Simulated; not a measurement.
The reference is CsSnBr3 in the cubic perovskite structure (space group Pm-3m, No. 221; a = 5.764 Å). Axes: x, y, z lie along the cube axes.

It is then changed as follows: tensile biaxial strain of 4.27 % in the plane normal to [001], as in epitaxy on a mismatched substrate; the out-of-plane cell vector and the atoms relax.

Levels (PAW, earlier PAW set): PBEsol (420 eV, without spin-orbit coupling); HSE06 (420 eV, spin-orbit coupling left out); PBEsol+SOC (420 eV, noncollinear with spin-orbit coupling).

One geometry, relaxed with PBEsol, under each level:

```json
[
 {"level": "PBEsol", "band gap": "0.46 eV", "lowest conduction level above the VBM at special points": "A 0.46 eV; R 0.92 eV; M 1.10 eV; Γ 2.31 eV", "electron mass": "–", "pressure": "-1.26 GPa"},
 {"level": "HSE06", "band gap": "0.98 eV", "lowest conduction level above the VBM at special points": "A 0.98 eV; R 1.45 eV; M 1.63 eV; Γ 2.96 eV", "electron mass": "–", "pressure": "–"},
 {"level": "PBEsol+SOC", "band gap": "?", "lowest conduction level above the VBM at special points": "?", "electron mass": "?", "pressure": "-1.27 GPa"}
]
```

Give the withheld PBEsol+SOC results.


- PBEsol+SOC, band gap: 0.18 eV
- PBEsol+SOC, lowest conduction level above the VBM at special points: A 0.18 eV; R 0.80 eV; M 0.88 eV; X 1.45 eV
- PBEsol+SOC, electron mass: 0.082 mₑ out of plane, 0.048 mₑ in plane (at A)

Single points use the geometry relaxed with PBEsol. HSE06 was sampled on its mesh, a few special points and the semilocal edge points, so its gap is an upper bound. The spin-orbit shifts are approximate. Masses are band curvatures over ±0.01 Å⁻¹ around the edge. No phonon test of stability was made. Many cubic perovskites are stable only at high temperature; tilts and polar distortions were not tested. A zero or small gap of CsSnBr3 can be the functional's error rather than a property of the material. Labels are those of the standard path for the cell's own space group.
